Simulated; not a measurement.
# A computed series for Mg2Ge: response to strain

The reference is Mg2Ge in the anti-fluorite structure (space group Fm-3m, No. 225; a = 6.4212 Å). Axes: x, y, z lie along the cube axes.

Strains are applied to the cell and any free atomic positions relax; under biaxial strain the out-of-plane vector relaxes too; under stress the whole cell relaxes.

Levels (PAW, earlier PAW set): PBE (420 eV, no spin-orbit coupling); PBEsol (420 eV, without spin-orbit coupling).

The base cell above is that of PBE; each level relaxes its own structures.

Notes on the quantities. energy relative to the base: free energy F.

```csv
case,"energy relative to the base, PBE","energy relative to the base, PBEsol"
"biaxial strain +0.69 %, plane normal [001], relaxed out of plane",+0.8 meV/atom,+0.8 meV/atom
isotropic strain −5.76 %,+123 meV/atom,+126 meV/atom
isotropic strain −3.12 %,+33 meV/atom,+34 meV/atom
isotropic strain −1.25 %,+5.0 meV/atom,+5.1 meV/atom
isotropic strain −0.76 %,+1.8 meV/atom,+1.9 meV/atom
uniaxial strain ε_xx = −5.83 %,+27 meV/atom,+28 meV/atom
uniaxial strain ε_zz = +0.44 %,+0.1 meV/atom,+0.1 meV/atom
"uniaxial stress, 3 GPa tension along z",+6.5 meV/atom,+6.0 meV/atom
"uniaxial stress, 1 GPa tension along z",+0.7 meV/atom,+0.6 meV/atom
"uniaxial stress, 5 GPa tension along z",+19 meV/atom,+17 meV/atom
"strain tensor (xx, yy, zz, yz, xz, xy) = (−0.14, +1.18, +1.03, −1.09, +0.08, +1.85) %",+6.9 meV/atom,+7.1 meV/atom
"uniaxial stress, 8 GPa tension along x",+54 meV/atom,+48 meV/atom
```

The two levels differ by at most about 6.0 meV/atom. They put the cases in the same order.

The mesh was chosen for an insulator and is coarse for the gapless case. Beyond what the load breaks, stability against distortions was not tested. The final runs are not spin-polarised.
